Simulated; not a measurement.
## MgSe under a change: uniaxial strain ε_zz = −1.00 %

The parent structure is MgSe in the rock salt structure (space group Fm-3m, No. 225; a = 5.450 Å). Axes: x, y, z lie along the cube axes.

One thing is altered: the cell is compressed by 1.00 % along z with no lateral relaxation; the atoms relax in the strained cell.

The values are results of PBEsol (PAW; 420 eV plane waves; without spin-orbit coupling), not measurements. k-mesh 10×10×10 (Γ-centred); smearing 0.05 eV (Fermi–Dirac).

| quantity | base | changed | shift |
|---|---|---|---|
| space group | Fm-3m (No. 225) | I4/mmm (No. 139) | – |
| shortest interatomic distance | 2.725 Å | 2.698 Å | -0.027 Å |
| energy relative to the base (free energy F) | 0 meV/atom | +0.8 meV/atom | +0.8 meV/atom |
| pressure (mean of the normal stresses, compression positive) | 0.00 GPa | 0.68 GPa | +0.68 GPa |
| band gap | 1.78 eV | 1.74 eV | -0.032 eV |
| gap character | – | indirect, Γ → M | – |
| smallest direct gap | 2.50 eV | 2.55 eV | +0.05 eV |
| electron mass | 0.49 mₑ along k, 0.23 mₑ across (at X) | 0.48 mₑ along k, 0.24 mₑ across (at X) | – |
| valence-band top at Γ (three highest levels, from the VBM) | 0.00, 0.00, 0.00 eV | 0.00, 0.00, -0.05 eV | – |
| stress (xx, yy, zz, yz, xz, xy; compression positive) | – | (0.35, 0.35, 1.35, 0.00, 0.00, 0.00) GPa | – |

Final structure:

```yaml
crystal:
  lattice:
    - [0.00000, 2.72478, 2.69753]
    - [2.72478, 0.00000, 2.69753]
    - [2.72478, 2.72478, 0.00000]
  atoms:
    - { symbol: Mg, position: [0.00000, 0.00000, 0.00000] }
    - { symbol: Se, position: [0.50000, 0.50000, 0.50000] }
```

Cost of the whole job for the changed cell (relaxation, final SCF and bands): roughly 11 core-seconds.

Effective masses come from finite differences of ±0.01 Å⁻¹. Along k means along the line from Γ to the band edge. Whether these cells are dynamically stable was not tested. k-point labels follow each cell's own Brillouin zone.
